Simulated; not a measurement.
Base system: MoN in the rock salt structure (space group Fm-3m, No. 225; a = 4.337 Å; a model cell, its experimental status unchecked; relaxed with 0.1 eV smearing). Axes: x, y, z lie along the cube axes.

(Cell as relaxed with PBE.)

Levels (PAW): PBE (420 eV, no spin-orbit coupling); PBEsol (420 eV, no SOC).

Each level relaxes its own structure.

```csv
base,PBE,PBEsol
volume per atom,10.20 Å³,9.90 Å³
lattice parameter a,4.337 Å,4.294 Å
band gap,zero,zero
```

The change: tensile biaxial strain of 1.28 % in the plane normal to [001], as in epitaxy on a mismatched substrate; the out-of-plane cell vector and the atoms relax.

```json
[
 {"quantity": "energy relative to the base (free energy F)", "PBE": "+6.2 meV/atom", "PBEsol": "+6.9 meV/atom"},
 {"quantity": "mean in-plane stress (compression positive)", "PBE": "-7.4 GPa", "PBEsol": "-8.4 GPa"},
 {"quantity": "ratio −ε⊥/ε∥", "PBE": "0.68", "PBEsol": "0.63"}
]
```

PBE's energy relative to the base lies 0.7 meV/atom below PBEsol's; PBE's in-plane stress lies 1.06 GPa above PBEsol's; PBE's ratio −ε⊥/ε∥ lies 0.05 above PBEsol's. Neither level is exact; PBEsol is the comparison here, not a measurement.

Stability against distortions was not tested. All final runs are without spin polarisation. An odd electron count without spin: MoN.
